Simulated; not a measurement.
Base system: InN in the wurtzite structure (space group P6_3mc, No. 186; a = 3.581 Å, c = 5.788 Å).

One thing is altered: cell and atoms relaxed at a pressure of 9 GPa.

Levels (PAW): PBE (420 eV, without spin-orbit coupling); r2SCAN (500 eV, scalar-relativistic without spin-orbit coupling); PBE+SOC (420 eV, spin-orbit coupling included).

One geometry, relaxed with PBE, under each level:

```csv
level,band gap,pressure
PBE,zero,9.0 GPa
r2SCAN,0.16 eV,5.1 GPa
PBE+SOC,zero,8.9 GPa
```

Single points use the geometry relaxed with PBE. Their cutoffs differ, which shifts pressures a little. The spin-orbit shifts are approximate. Load acts through the strain it causes; cell and atoms are relaxed under it. No phonon test of stability was made. Tetrahedral semiconductors of this kind turn to denser phases somewhere between about 1 and 50 GPa; those were not computed, so compressed cells here can lie past the real transition. The runs without spin-orbit coupling are not spin-polarised. A zero or small gap of InN can be the functional's error rather than a property of the material.
